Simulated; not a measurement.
Base system: BN (space group P4_2/mnm, No. 136; a = 4.399 Å, c = 2.538 Å; a model cell, its experimental status unchecked).

It is then changed as follows: hydrostatic tension (pressure −1 GPa).

Levels (PAW): PBEsol (420 eV, scalar-relativistic without spin-orbit coupling); HSE06 (420 eV, without spin-orbit coupling).

The geometry is relaxed with PBEsol.

* **PBEsol lowest conduction level above the VBM at special points**: A 6.12 eV; Z 6.32 eV; R 6.74 eV; Γ 6.99 eV

Q: Predict the lowest conduction level above the VBM at special points from HSE06.

A: The lowest conduction level above the VBM at special points goes from A 6.12 eV; Z 6.32 eV; R 6.74 eV; Γ 6.99 eV to A 7.73 eV; Z 7.94 eV; R 8.35 eV; Γ 8.58 eV.

Single points use the geometry relaxed with PBEsol. The hybrid gap comes from the SCF mesh plus the semilocal run's edge points and a few special points and is an upper bound. The levels and masses belong to the bands next to the band gap. Load acts through the strain it causes; cell and atoms are relaxed under it. Stability against distortions was not tested.
